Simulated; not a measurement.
## A computed series for PbClF: response to strain

The reference is PbClF (space group P4/nmm, No. 129; a = 4.0684 Å, c = 7.1929 Å). Axes: x, y, z lie along a, b, c of the conventional cell.

Strains are applied to the cell and any free atomic positions relax; under stress the whole cell relaxes.

Levels (PAW): PBEsol (420 eV, spin-orbit coupling left out); HSE06 (420 eV, no spin-orbit coupling).

Band gaps by level, all at the geometries relaxed with PBEsol:

```tsv
case	PBEsol	HSE06
base	3.35 eV	4.54 eV
isotropic strain +0.53 %	3.33 eV	4.60 eV
uniaxial strain ε_yy = +3.26 %	3.31 eV	?
uniaxial stress, 1 GPa tension along z	3.26 eV	?
uniaxial stress, 1 GPa compression along x	3.29 eV	?
```

**Question.** Some entries are withheld; estimate them.

**Answer.** 
- uniaxial strain ε_yy = +3.26 %, HSE06: 4.58 eV
- uniaxial stress, 1 GPa tension along z, HSE06: 4.45 eV
- uniaxial stress, 1 GPa compression along x, HSE06: 4.48 eV

Single points use the geometry relaxed with PBEsol. HSE06 gaps are upper bounds (no full band path). With Pb present, leaving out spin-orbit coupling can change the band edges. Stability under load was not tested beyond the relaxation.
